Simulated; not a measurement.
```
CELL_PARAMETERS angstrom
      4.05696     0.00000     0.00000
     -2.02848     3.51343     0.00000
      0.00000     0.00000    49.87634
ATOMIC_POSITIONS crystal
  Ga 0.00000 0.00000 0.99998
  As 0.00000 0.00000 0.05013
  Ga 0.66667 0.33333 0.06682
  As 0.66667 0.33333 0.11665
  Ga 0.33333 0.66667 0.13331
  As 0.33333 0.66667 0.18315
  Ga 0.00000 0.00000 0.19992
  As 0.00000 0.00000 0.25007
  Ga 0.33333 0.66667 0.26675
  As 0.33333 0.66667 0.31655
  Ga 0.66667 0.33333 0.33331
  As 0.66667 0.33333 0.38346
  Ga 0.33333 0.66667 0.40016
  As 0.33333 0.66667 0.44999
  Ga 0.00000 0.00000 0.46664
  As 0.00000 0.00000 0.51648
  Ga 0.66667 0.33333 0.53325
  As 0.66667 0.33333 0.58340
  Ga 0.00000 0.00000 0.60009
  As 0.00000 0.00000 0.64988
  Ga 0.33333 0.66667 0.66665
  As 0.33333 0.66667 0.71679
  Ga 0.00000 0.00000 0.73349
  As 0.00000 0.00000 0.78332
  Ga 0.66667 0.33333 0.79997
  As 0.66667 0.33333 0.84981
  Ga 0.33333 0.66667 0.86659
  As 0.33333 0.66667 0.91674
  Ga 0.66667 0.33333 0.93342
  As 0.66667 0.33333 0.98322
```

The numbers are results of PBE (plane waves to 420 eV, PAW), not measurements. Scalar-relativistic, without spin–orbit coupling; PBE gaps are too small against experiment. Its k-point mesh 12×12×1, Fermi–Dirac width 0.01 eV.

Problem. Which polytype is this, and how does it compare with the cubic form?

Solution. GaAs 15R (hcchc), stacking ACBABCBACABACBC, hexagonality 40 %, space group R3m (a stacking that need not occur in nature); +4.6 meV/atom against 3C, layer spacing over a = 0.8196 (ideal 0.8165).
